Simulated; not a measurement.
**A computed series for SiC: thickness series**

Base system: SiC in the zinc blende structure (space group F-43m, No. 216).

```
CELL_PARAMETERS angstrom
      0.00000     2.18988     2.18988
      2.18988     0.00000     2.18988
      2.18988     2.18988     0.00000
ATOMIC_POSITIONS crystal
  C  0.75000 0.75000 0.75000
  Si 0.00000 0.00000 0.00000
```

Cartesian axes are those of the cell as printed.

Free-standing slabs (2 atom(s) a layer) normal to [110] with 15 Å of vacuum; in-plane cell held at bulk.

The values are results of PBE (PAW; 420 eV plane waves; scalar-relativistic without spin-orbit coupling), not measurements.

Notes on the quantities. excess energy per area of both faces: slab less bulk energy over the cell's area: twice a surface energy; uncertain by up to 0.2 J/m².

```json
[
 {"change": "base", "band gap": "1.37 eV", "excess energy per area of both faces": "–", "shortest interatomic distance": "1.896 Å", "thickness between the outermost nuclei": "–"},
 {"change": "1 layer", "band gap": "zero", "excess energy per area of both faces": "–", "shortest interatomic distance": "[?]", "thickness between the outermost nuclei": "–"},
 {"change": "2 layers", "band gap": "2.24 eV", "excess energy per area of both faces": "4.04 J/m²", "shortest interatomic distance": "[?]", "thickness between the outermost nuclei": "1.47 Å"},
 {"change": "3 layers", "band gap": "zero", "excess energy per area of both faces": "6.1 J/m²", "shortest interatomic distance": "1.787 Å", "thickness between the outermost nuclei": "3.13 Å"},
 {"change": "4 layers", "band gap": "0.67 eV", "excess energy per area of both faces": "5.70 J/m²", "shortest interatomic distance": "1.787 Å", "thickness between the outermost nuclei": "4.63 Å"},
 {"change": "5 layers", "band gap": "zero", "excess energy per area of both faces": "5.9 J/m²", "shortest interatomic distance": "1.783 Å", "thickness between the outermost nuclei": "6.19 Å"},
 {"change": "6 layers", "band gap": "0.46 eV", "excess energy per area of both faces": "5.79 J/m²", "shortest interatomic distance": "1.784 Å", "thickness between the outermost nuclei": "7.72 Å"},
 {"change": "7 layers", "band gap": "zero", "excess energy per area of both faces": "[?]", "shortest interatomic distance": "1.783 Å", "thickness between the outermost nuclei": "9.28 Å"}
]
```

Task: What belongs in the blanks?

Result: 
- 1 layer, shortest interatomic distance: 1.681 Å
- 2 layers, shortest interatomic distance: 1.762 Å
- 7 layers, excess energy per area of both faces: 5.8 J/m²

Slab and bulk use different k-meshes, which limits the precision of the excess energy. Whether these cells are dynamically stable was not tested. The final runs are not spin-polarised. Gaps under 0.05 eV, about the width of the smearing, are given as zero. The zero or small gap of SiC can change with the level of theory.
